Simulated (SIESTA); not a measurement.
Worked example: self-consistent single point of a (001) slab of Al2Cu (cut from a parent of space group no. 140; 24 atoms in the cell) in SIESTA.

Method of the run: GGA PBE, numerical atomic orbitals DZP, PseudoDojo PBE standard norm-conserving potentials (rewritten from UPF to PSML) in SIESTA 5.4.2.

Input:

```
# files in the folder: Al.psml Cu.psml (PseudoDojo PBE standard)
SystemName  Al2Cu
SystemLabel siesta

NumberOfAtoms                24
NumberOfSpecies              2
%block ChemicalSpeciesLabel
  1 13 Al
  2 29 Cu
%endblock ChemicalSpeciesLabel
LatticeConstant              1.0 Ang
%block LatticeVectors
     5.968683000    0.000000000    0.000000000
     0.000000000    5.968683000    0.000000000
     0.000000000    0.000000000   22.374600000
%endblock LatticeVectors
AtomicCoordinatesFormat      Ang
%block AtomicCoordinatesAndAtomicSpecies
     0.946692811    2.037648689   10.589092694  1
     5.021990189    3.931034311   10.589092694  1
     0.946692811    3.931034311    8.196397720  1
     5.021990189    2.037648689    8.196397720  1
     3.931034311    5.021990189    8.196397720  1
     2.037648689    0.946692811    8.196397720  1
     3.931034311    0.946692811   10.589092694  1
     2.037648689    5.021990189   10.589092694  1
     0.946692811    2.037648689   15.374594517  1
     5.021990189    3.931034311   15.374594517  1
     0.946692811    3.931034311   12.981810044  1
     5.021990189    2.037648689   12.981810044  1
     3.931034311    5.021990189   12.981810044  1
     2.037648689    0.946692811   12.981810044  1
     3.931034311    0.946692811   15.374594517  1
     2.037648689    5.021990189   15.374594517  1
     0.000000000    0.000000000    9.392700458  2
     0.000000000    0.000000000    7.000005483  2
     2.984341500    2.984341500    7.000005483  2
     2.984341500    2.984341500    9.392700458  2
     0.000000000    0.000000000   14.178202280  2
     0.000000000    0.000000000   11.785507306  2
     2.984341500    2.984341500   11.785507306  2
     2.984341500    2.984341500   14.178202280  2
%endblock AtomicCoordinatesAndAtomicSpecies

XC.functional                GGA
XC.authors                   PBE
PAO.BasisSize                DZP
PAO.EnergyShift              0.005 Ry
MeshCutoff                   350 Ry
%block kgrid.MonkhorstPack
    7   0   0  0.0
    0   7   0  0.0
    0   0   1  0.0
%endblock kgrid.MonkhorstPack
OccupationFunction           MP
OccupationMPOrder            0
ElectronicTemperature        1578.21 K
Slab.DipoleCorrection        vacuum

MaxSCFIterations             150
SCF.Mixer.Method             Broyden
SCF.Mixer.Weight             0.2
SCF.Mixer.History            8
SCF.DM.Tolerance             1.0E-04
Diag.ParallelOverK           true
WriteForces                  true
Charge.Mulliken              end
```

Output (repeated stretches shortened):

```
        iscf     Eharris(eV)        E_KS(eV)     FreeEng(eV)     dDmax    Ef(eV) dHmax(eV)
   scf:    1   -35083.231625   -39941.695857   -39941.918302  1.597783 -0.923738251.912063
Dipole moment in unit cell =      -0.0000      -0.0000    1711.7072 D
Electric field for dipole correction =     0.000000     0.000000   -80.899855 eV/Ang/e
   scf:    2    85838.278376    -2621.581133    -2621.770020153.530497-13.628136953.845801
Dipole moment in unit cell =      -0.0000      -0.0000     262.0046 D
Electric field for dipole correction =     0.000000     0.000000   -12.383039 eV/Ang/e
   [... lines left out ...]
   scf:   16   -42275.348247   -42275.348214   -42275.442448  0.000669 -4.083181  0.004662
Dipole moment in unit cell =      -0.0000      -0.0000       0.0872 D
Electric field for dipole correction =     0.000000     0.000000    -0.004122 eV/Ang/e
   scf:   17   -42275.348220   -42275.348218   -42275.442450  0.000287 -4.084199  0.003136
Dipole moment in unit cell =      -0.0000      -0.0000       0.0915 D
Electric field for dipole correction =     0.000000     0.000000    -0.004326 eV/Ang/e
   scf:   18   -42275.348215   -42275.348217   -42275.442451  0.000071 -4.084328  0.000589
SCF Convergence by DM+H criterion
max |DM_out - DM_in|         :     0.0000706201
max |H_out - H_in|      (eV) :     0.0005892351
SCF cycle converged after 18 iterations

Using DM_out to compute the final energy and forces
Dipole moment in unit cell =      -0.0000      -0.0000       0.0915 D
Electric field for dipole correction =     0.000000     0.000000    -0.004326 eV/Ang/e

siesta: E_KS(eV) =           -42275.3482

siesta: E_KS - E_eggbox =    -42275.3482

siesta: Atomic forces (eV/Ang):
     1   -0.048294    0.048294   -0.001536
     2    0.048294   -0.048294   -0.001536
     3    0.023245    0.023245   -0.211126
   [... 21 lines left out ...]
   Tot   -0.000000   -0.000000   -0.001991
   Max    0.948351
   Res    0.180028    sqrt( Sum f_i^2 / 3N )
   Max    0.948351    constrained

   [... lines left out ...]
siesta: FreeEng =    -42275.442451
siesta: Cell volume =        797.099080 Ang**3
siesta:           9.30837372          5.54558936  kBar
   [... lines left out ...]
    17    -0.063017   19.063017  Cu
    18     0.318565   18.681435  Cu
    19     0.318565   18.681435  Cu
    20    -0.063017   19.063017  Cu
    21     0.172026   18.827974  Cu
    22     0.022597   18.977403  Cu
    23     0.022597   18.977403  Cu
    24     0.172026   18.827974  Cu
 Total     0.000000

siesta: Electric dipole (a.u.)  =   -0.000000   -0.000000    0.036009
siesta: Electric dipole (Debye) =   -0.000000   -0.000000    0.091527
```

The run converged in 18 iterations. For comparison: a first run was changed to give this one (lattice scaled in the plane by 0.985), and from it to this one the free energy is nearly the same (within 1 meV/atom) and the largest force goes from 0.933 to 0.948 eV/Å.

The starting cell comes from a database of computed structures (which also holds hypothetical and non-ambient phases and stackings), without a prior relaxation at this level. The slab is cut from that crystal, and its faces are unrelaxed. Its lattice was rescaled in the plane by a random factor within 2.5 % of one. For this run, on top of that: lattice scaled in the plane by 0.985. Spin polarisation is off. Values carry the incompleteness of an atom-centred basis.

Cost on one core of a shared machine: roughly 7 min.
